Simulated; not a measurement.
Consider HgS (space group P3_221, No. 154; a = 4.139 Å, c = 9.408 Å; made of chains).

All numbers come from PBEsol, PAW, 420 eV (scalar-relativistic without spin-orbit coupling).

One change was made to it. Results:

```json
[
 {"quantity": "band gap", "base": "1.23 eV", "after": "zero"},
 {"quantity": "shortest interatomic distance", "base": "2.387 Å", "after": "2.422 Å"}
]
```

Task: What was done to the base?
(A) pressure 100 GPa
(B) pressure 50 GPa
(C) pressure 30 GPa
(D) pressure 3 GPa

Result: A, pressure 100 GPa. For comparison, the shortest interatomic distance in the other runs: pressure 30 GPa gives 2.537 Å; pressure 3 GPa gives 2.406 Å; pressure 50 GPa gives 2.471 Å.

A case with no gap was solved on a k-mesh chosen for an insulator, which is coarse for it. From pressure 100 GPa on, the axis ratios lie over 15 % from the base's, so the cell there is far from its starting form. Spin-orbit coupling, missing from the scalar runs, can matter with Hg. Load acts through the strain it causes; cell and atoms are relaxed under it. Stability against distortions was not tested. Competing high-pressure phases were not computed. The final runs are not spin-polarised. Along this pressure series the structure jumps between pressure 7 GPa and pressure 15 GPa; at 30 and 50 GPa it has the rocksalt form (Fm-3m), and at 100 GPa it has changed again, to a rhombohedral form (R-3m). No dispersion term is included in the PBEsol runs.
